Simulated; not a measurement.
Cell and atoms of molten Si36Ge12: The frame is taken from the liquid, at a set temperature of 1700 K (mean kinetic temperature of the stretch 1551 K), run with the CHGNet potential and a short-range wall. The volume is set by the preparation, not predicted. It is a model cell: composition and starting density were chosen by hand, and all elements were melted together. Levels lie close to the Fermi energy in this frame, and no moments were tried. The stretch lasted under a few ps.

```
CELL_PARAMETERS angstrom
     10.21836     0.00000     0.00000
      0.00000    10.21836     0.00000
      0.00000     0.00000    10.21836
ATOMIC_POSITIONS crystal
  Si 0.73481 0.90229 0.62790
  Si 0.07736 0.76829 0.14085
  Si 0.12248 0.21513 0.79302
  Si 0.51332 0.63365 0.66460
  Si 0.29961 0.14130 0.93218
  Si 0.87072 0.40571 0.19481
  Si 0.60140 0.44341 0.74561
  Si 0.06340 0.79164 0.55620
  Si 0.44735 0.49593 0.93030
  Si 0.70529 0.15557 0.64288
  Si 0.37692 0.46043 0.54966
  Si 0.95206 0.62057 0.41236
  Si 0.76477 0.33686 0.77626
  Si 0.93113 0.62099 0.68159
  Si 0.76215 0.72666 0.79374
  Si 0.43767 0.21039 0.77563
  Si 0.70749 0.68639 0.53077
  Si 0.05859 0.53889 0.23700
  Si 0.68639 0.68518 0.26953
  Si 0.96347 0.79750 0.84352
  Si 0.32677 0.80281 0.13656
  Si 0.16922 0.04308 0.53561
  Si 0.26941 0.42048 0.77469
  Si 0.21525 0.96089 0.76364
  Si 0.49462 0.25863 0.50370
  Si 0.51964 0.75312 0.00439
  Si 0.71310 0.89609 0.94489
  Si 0.04324 0.47737 0.86040
  Si 0.42589 0.86145 0.81657
  Si 0.00066 0.01618 0.95472
  Si 0.83137 0.98399 0.29528
  Si 0.95629 0.34892 0.63478
  Si 0.43717 0.01449 0.18599
  Si 0.83951 0.81737 0.11694
  Si 0.59561 0.92908 0.30405
  Si 0.25361 0.58191 0.37280
  Ge 0.30371 0.51795 0.13330
  Ge 0.31994 0.15781 0.36887
  Ge 0.65705 0.17787 0.36904
  Ge 0.37561 0.86477 0.37701
  Ge 0.93546 0.21156 0.26219
  Ge 0.43164 0.23519 0.12326
  Ge 0.78877 0.58507 0.00941
  Ge 0.42495 0.00825 0.60182
  Ge 0.10593 0.99697 0.27020
  Ge 0.81312 0.15645 0.04870
  Ge 0.63354 0.44187 0.24157
  Ge 0.93727 0.96089 0.62121
```

All values below come from PBE, scalar-relativistic without spin-orbit coupling (plane waves to 420 eV, PAW). Sampling: one k-point at (1/4, 1/4, 1/4); Fermi-Dirac width 0.1 eV; no spin polarisation. One k-point is coarse where levels lie close to the Fermi energy, as here: forces can move by some tenths of an eV/Å on a denser mesh.

Question: What static pressure (without the ions' kinetic part) does the frame have on this sampling and cutoff?

Answer: -1.93 GPa

Question: Give the DFT forces beside those of the CHGNet potential, and the mean absolute difference of the components.

Answer: 
```
atom     Fx     Fy     Fz  Fx CHGNet  Fy CHGNet  Fz CHGNet
----  -----  -----  -----  ---------  ---------  ---------
Si1   -3.29  -0.16  -0.19      -2.98      -0.50       0.00
Si2   -0.02   0.05  -0.12      -0.04       0.02      -0.01
Si3   -0.63   0.19  -0.14      -0.36       0.38      -0.10
Si4   -0.32   0.65  -0.53      -0.34       0.38      -0.52
Si5   -0.71  -0.95   1.06      -0.75      -0.83       0.80
Si6   -0.64   1.91  -1.06      -0.73       1.80      -0.97
Si7   -4.29   1.50   0.13      -5.42       2.41      -0.21
Si8    1.16  -1.96  -0.88       0.83      -1.78      -0.63
Si9   -0.09   0.31  -0.63       0.28       0.65      -0.57
Si10  -0.62  -0.42  -0.55      -0.34      -0.22      -0.57
Si11  -0.14   0.58   0.56      -0.03       0.54       0.60
Si12  -0.76   1.40   1.76      -0.48       0.97       1.39
Si13   4.48  -2.68   1.00       5.49      -3.16       0.81
Si14   0.89  -1.25  -0.91       0.89      -1.10      -0.67
Si15  -2.12  -0.62  -0.31      -1.93      -0.40      -0.26
Si16   1.16   1.20  -1.36       1.03       0.89      -1.31
Si17   0.07   0.16  -0.54       0.05      -0.06      -0.57
Si18   1.00   0.03  -1.21       0.66       0.48      -0.88
Si19   0.44   0.74   0.37       0.13       0.57       0.50
Si20   2.33   1.32   0.78       1.71       1.10       0.58
Si21  -0.11   0.04  -0.26      -0.19      -0.09       0.08
Si22  -0.49  -0.46   0.09       0.04      -0.10       0.05
Si23   0.42   0.22   0.01       0.13      -0.23      -0.36
Si24  -0.17  -0.17   0.84      -0.23       0.12       0.50
Si25  -1.04   0.37   1.32      -0.91       0.29       1.18
Si26  -0.39  -0.53   0.23      -0.40      -0.80      -0.30
Si27  -0.31   0.64   0.12      -0.67       0.50      -0.23
Si28   0.03  -0.03  -0.79      -0.02      -0.30      -1.03
Si29  -0.39  -0.24  -0.57       0.30      -0.39      -0.56
Si30   0.19  -0.14  -0.46       0.11      -0.01      -0.46
Si31   0.38  -0.21  -0.18       0.06       0.14      -0.32
Si32   0.00   0.40   0.57      -0.15       0.49       1.08
Si33  -1.02  -0.21  -1.37      -1.14      -0.07      -0.83
Si34   0.38  -0.46   1.07       0.55      -0.41       1.07
Si35   1.77  -1.08   0.78       1.90      -0.52       0.91
Si36   0.28   0.16  -0.06       0.26      -0.22       0.46
Ge37  -0.20  -0.14   0.57      -0.06       0.22       0.45
Ge38  -0.15   0.06  -0.40      -0.24       0.06      -0.20
Ge39   1.15  -0.27  -0.52       1.12      -0.38      -0.28
Ge40  -0.64  -0.64   0.88      -0.44      -0.83       0.29
Ge41   0.88  -2.27   1.24       0.55      -2.27       0.95
Ge42  -0.16   1.27  -0.36      -0.02       1.00      -0.42
Ge43  -0.21  -0.38   0.11      -0.12      -0.27       0.29
Ge44   0.83  -0.05  -0.03       0.01       0.32       0.34
Ge45  -0.29  -0.18   0.05      -0.20      -0.51      -0.04
Ge46  -0.40  -0.11  -0.83       0.03      -0.27      -0.30
Ge47  -0.07  -0.02   0.02       0.18       0.16      -0.06
Ge48   1.79   2.42   0.71       1.87       2.22       0.31
```
(forces in eV/Å)
Mean absolute difference 0.234 eV/Å against an r.m.s. DFT component of 1.01 eV/Å.
